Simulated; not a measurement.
Base system: CdSe in the zinc blende structure (space group F-43m, No. 216; a = 6.196 Å).

The values are results of PBE (PAW; 420 eV plane waves; scalar-relativistic without spin-orbit coupling), earlier PAW set, not measurements.

One change was made to it. Results:

The band gap goes from 0.49 eV to zero; the density falls by 1.405 g/cm³, from 5.34 g/cm³ to 3.94 g/cm³; the shortest interatomic distance grows by 0.065 Å (2.683 Å → 2.748 Å).

Question: Name the change that was made.
A. Se → As
B. Cd → Bi
C. Cd → Ge
D. Se → Ge

Answer: C, Cd → Ge. For comparison, the density in the other runs: Se → As gives 5.39 g/cm³; Cd → Bi gives 6.09 g/cm³; Se → Ge gives 5.21 g/cm³.

No phonon test of stability was made. As relaxed here, GeSe, CdAs, BiSe and CdGe are hypothetical phases, not in the database extracts checked. The final runs are not spin-polarised. An odd electron count without spin: CdAs and BiSe. The zero or small gap of GeSe can change with the level of theory.
